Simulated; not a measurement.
Starting geometry of a relaxation of a model of amorphous Ge₂₀S₄₀Ag₄, as a machine-learned potential (CHGNet) left it. It is a model cell: composition and starting density were chosen by hand, and all elements were melted together.

```
CELL_PARAMETERS angstrom
     11.99849     0.00000     0.00000
      0.00000    11.99849     0.00000
      0.00000     0.00000    11.99849
ATOMIC_POSITIONS crystal
  Ge 0.99579 0.90677 0.19841
  Ge 0.74846 0.68162 0.23109
  Ge 0.23445 0.83032 0.61920
  Ge 0.66233 0.01839 0.73356
  Ge 0.73177 0.49713 0.45725
  Ge 0.74569 0.14801 0.47060
  Ge 0.49737 0.27307 0.58351
  Ge 0.43438 0.47113 0.80351
  Ge 0.45993 0.70670 0.37735
  Ge 0.33598 0.45425 0.42196
  Ge 0.99870 0.47450 0.98787
  Ge 0.16243 0.70600 0.35662
  Ge 0.56701 0.24243 0.97016
  Ge 0.32795 0.06316 0.77825
  Ge 0.22698 0.61871 0.83818
  Ge 0.31513 0.10299 0.02291
  Ge 0.70926 0.12152 0.17779
  Ge 0.69991 0.81432 0.48510
  Ge 0.03840 0.18470 0.03567
  Ge 0.81446 0.96833 0.95323
  S  0.12409 0.76108 0.77089
  S  0.79485 0.83973 0.32604
  S  0.41583 0.66117 0.84349
  S  0.72605 0.27473 0.08105
  S  0.00099 0.35595 0.84405
  S  0.84198 0.54404 0.30476
  S  0.56367 0.63800 0.22692
  S  0.84481 0.12566 0.31250
  S  0.31811 0.78157 0.28366
  S  0.68481 0.95926 0.08740
  S  0.76329 0.66499 0.57768
  S  0.81957 0.54089 0.00024
  S  0.57533 0.40052 0.69444
  S  0.28029 0.21499 0.87547
  S  0.52079 0.85687 0.47394
  S  0.21104 0.02402 0.64390
  S  0.33699 0.94575 0.92364
  S  0.38764 0.42519 0.25361
  S  0.17858 0.10919 0.15127
  S  0.01122 0.35455 0.13777
  S  0.60847 0.85753 0.80489
  S  0.47111 0.14769 0.11400
  S  0.49201 0.09224 0.66497
  S  0.08467 0.81052 0.49066
  S  0.15377 0.52319 0.41423
  S  0.76779 0.98019 0.57400
  S  0.42981 0.58790 0.51624
  S  0.78523 0.11345 0.83779
  S  0.25541 0.45992 0.74438
  S  0.82984 0.25108 0.59949
  S  0.58097 0.22024 0.42255
  S  0.81900 0.70296 0.05886
  S  0.47875 0.41914 0.97579
  S  0.77900 0.82618 0.83237
  S  0.15823 0.57514 0.00695
  S  0.32269 0.29697 0.52926
  S  0.05068 0.72219 0.20827
  S  0.88820 0.37189 0.49246
  S  0.99407 0.94482 0.00092
  S  0.93312 0.48675 0.75397
  Ag 0.20184 0.39429 0.18879
  Ag 0.48476 0.64822 0.03761
  Ag 0.95795 0.70676 0.64496
  Ag 0.06139 0.49129 0.59525
```

All values below come from PBE-D3(BJ), scalar-relativistic without spin-orbit coupling (plane waves to 420 eV, PAW). Sampling: one k-point at (1/4, 1/4, 1/4); Fermi-Dirac width 0.05 eV; no spin polarisation. The cell may change its volume and shape.

Cut-offs for bonds: Ge-Ge 2.85 Å, Ge-S 2.76 Å, Ge-Ag 3.18 Å, S-S 2.39 Å, S-Ag 3.00 Å, Ag-Ag 3.48 Å.

Task: What does the relaxation do?

Result: The energy falls by 73 meV/atom in 69 steps, and the largest force component goes from 1.30 to 0.021 eV/Å. The calculation finished and met its thresholds. The volume changes by -4.2 %, to 1654.7 Å³ (the energy change holds a step of up to some meV/atom where a fresh plane-wave basis is taken at the new cell). Stress components of up to 0.0 GPa stay. Mean coordination at one set of cut-offs (metal atoms count anions alone where O, N, F or Cl are present): Ge 3.60 to 3.75, S 2.33 to 2.42, Ag 3.75 to 4.50.

Task: Which 12 atoms move most, and how (Å, apart from the cell's own change and a common shift)?

Result: 
```tsv
atom	dx	dy	dz
Ag62	-2.43	-1.17	1.41
Ge7	0.76	2.32	0.60
S33	-0.36	1.98	1.31
S51	0.21	-1.34	-1.47
S23	-1.30	0.12	1.50
S42	1.27	-0.46	-1.36
S39	1.28	-0.02	-0.72
S30	1.42	0.05	0.25
S50	-1.31	-0.05	-0.10
S56	0.77	0.76	0.73
Ge19	0.92	-0.24	-0.85
Ge16	0.95	-0.13	-0.82
```
